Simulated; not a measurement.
ZnTe under load (space group I-4m2), r2SCAN with spin-orbit coupling, rigid bands. Condition of this run: uniaxial stress zz = -1 GPa (compression positive) (the target of the relaxation). Band gap 1.44 eV, N_c = 9.65e17 cm⁻³ and N_v = 6.02e18 cm⁻³ at 300 K, conductivity masses along x (a = (0.00, 3.03, 3.12) Å; b = (3.03, 0.00, 3.12) Å; c = (3.03, 3.03, 0.00) Å) of 0.116 mₑ (electrons) and 0.406 mₑ (holes). Take k_BT = 0.02585 eV.

Problem. Find the intrinsic carrier density and the intrinsic Fermi level.

Solution. n_i = √(N_c N_v) exp(−E_g/2k_BT) = 2.41e18 × exp(−27.85) = 1.9e6 cm⁻³. The level lies (k_BT/2) ln(N_v/N_c) = 24 meV from mid-gap (positive towards the conduction band). Each 0.1 eV added to the gap lowers n_i by a factor of 6.9.

Problem. What thermal injection velocity √(2k_BT/πm) limits a ballistic channel along the direction named?

Solution. 1.58e7 cm/s for electrons and 8.44e6 cm/s for holes, a ratio of √(m_h/m_e) = 1.87, for dilute carriers.

Rigid bands with the computed gap; masses take one relaxation time for all states.
